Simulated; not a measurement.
Here is the system:

```yaml
crystal:
  lattice:
    - [0.00000, 2.73920, 2.73920]
    - [2.73920, 0.00000, 2.73920]
    - [2.73920, 2.73920, 0.00000]
  atoms:
    - { symbol: Al, position: [0.00000, 0.00000, 0.00000] }
    - { symbol: P, position: [0.75000, 0.75000, 0.75000] }
```

These are r2SCAN with spin-orbit coupling, rigid bands (plane waves, PAW) values and carry that method's errors. Cell: cell and atoms relaxed with r2SCAN.

Task: Predict the electron conductivity mass (n e² τ/σ) at 300 K, by direction if it differs.

Result: 0.34 mₑ.

Task: Predict the hole conductivity mass (n e² τ/σ) at 300 K, by direction if it differs.

Result: 0.69 mₑ.

Task: And the band gap?

Result: 1.91 eV at this level; semilocal functionals usually fall short of the measured gap.

Rigid bands, one relaxation time for all states, no polarons.
